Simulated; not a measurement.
The parent structure is TaC in the rock salt structure (space group Fm-3m, No. 225).

```
TaC
1.0
    0.00000     2.23115     2.23115
    2.23115     0.00000     2.23115
    2.23115     2.23115     0.00000
C Ta
1 1
Direct
  0.00000   0.00000   0.00000
  0.50000   0.50000   0.50000
```

Cartesian axes are those of the cell as printed.

Level of theory: r2SCAN, PAW, cutoff 500 eV, scalar-relativistic without spin-orbit coupling.

Base values:

The pressure is 0.0 GPa and the shortest interatomic distance comes out as 2.231 Å.

The change: uniaxial strain ε_zz = +0.70 %, all other strain components held at zero, atoms relaxed at fixed cell.

What happens to the energy relative to the base?

The energy grows by 1.2 meV/atom.

Predict the new pressure.

The pressure (mean of the normal stresses, compression positive) goes from zero to -2.3 GPa.

Predict the new shortest interatomic distance.

The shortest interatomic distance stays 2.231 Å.

Without a gap, meshes like the base's 18×18×18 leave anisotropic stresses uncertain by several tenths of a GPa, and small strain energies with them. No phonon test of stability was made. All final runs are without spin polarisation. An odd electron count without spin: TaC.
